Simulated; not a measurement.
Consider HfN in the rock salt structure (space group Fm-3m, No. 225).

```cif
data_Hf4N4
_chemical_formula_sum 'N4 Hf4'
_space_group_name_H-M_alt 'Fm-3m'
_space_group_IT_number 225
_space_group_name_Hall '-F 4 2 3'
_cell_length_a 4.52548
_cell_length_b 4.52548
_cell_length_c 4.52548
_cell_angle_alpha 90.000
_cell_angle_beta 90.000
_cell_angle_gamma 90.000
loop_
_atom_site_label
_atom_site_type_symbol
_atom_site_symmetry_multiplicity
_atom_site_Wyckoff_symbol
_atom_site_fract_x
_atom_site_fract_y
_atom_site_fract_z
_atom_site_occupancy
N1 N 4 a 0.00000 0.00000 0.00000 1
Hf1 Hf 4 b 0.50000 0.50000 0.50000 1
```
(The calculation used a cell of 2 atoms; values per cell refer to that cell.)

Calculations: r2SCAN (plane waves to 500 eV, PAW, without spin-orbit coupling).

Before the change:

| Quantity | Result |
|---|---|
| Lattice parameter a | 4.525 Å |

Perturbation: every Hf is replaced by Zr; the structure is relaxed again.

Question: Predict the new lattice parameter a.

Answer: The lattice parameter a goes up by 0.061 Å to 4.586 Å.

Stability against distortions was not tested. The final runs are not spin-polarised. An odd electron count without spin: ZrN and HfN.

The program is a code for electronic structure.
